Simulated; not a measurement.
A bare LiF wire along [100], square section, 50 atoms a period, relaxed period 3.895 Å, atoms relaxed at each strain.

| strain | energy (meV a period) | axial force (nN) |
|---|---|---|
| -0.015 | +38.2 | -2.20 |
| +0.015 | +35.6 | +1.82 |

Calculation: PBE (plane waves to 420 eV, PAW). Mesh 1×1×8. No spin polarisation. Isolated but for its images some 11 Å away. An idealised model, cut from the bulk lattice. It keeps the symmetry and period of its start, so it need not be a minimum against all distortions. Buckling under compression is shut out by symmetry and the short period. Energies are free energies at a Fermi–Dirac width of 0.02 eV, from the unstrained cell.

Largest distance between nuclei across the axis 11.4 Å.

Task: Work out the axial stiffness dF/dε in two ways, and what it means for a modulus.

Result: From the forces: (+1.82 − (-2.20))/0.030 = 134 nN. From the energies: (E₊ + E₋)/(ε² c) = 0.0738 eV/(0.015² × 3.895 Å) = 84.2 eV/Å = 135 nN. The two agree to within 1 %. A modulus needs an area, which is a convention at this size: a disc as wide as the nuclei (11.4 Å) gives 131 GPa, one 2.5 Å wider 88 GPa.
